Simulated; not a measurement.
The parent structure is Mg2Ge in the anti-fluorite structure (space group Fm-3m, No. 225; a = 6.367 Å). Axes: x, y, z lie along the cube axes.

Method: r2SCAN/PAW, without spin-orbit coupling.

Base values:

The valence-band top at Γ is 0.00, 0.00, 0.00 eV.

It is then changed as follows: uniaxial strain ε_zz = +0.44 %, all other strain components held at zero; the atoms relax in the strained cell.

### Question
Estimate the effect on the valence-band top at Γ and stress.

### Answer
The valence-band top at Γ (three highest levels, from the VBM) changes from 0.00, 0.00, 0.00 eV to 0.00, 0.00, -0.02 eV; the stress (xx, yy, zz, yz, xz, xy; compression positive) is (-0.10, -0.10, -0.55, 0.00, 0.00, 0.00) GPa.

The levels and masses belong to the bands next to the band gap. Stability against distortions was not tested.
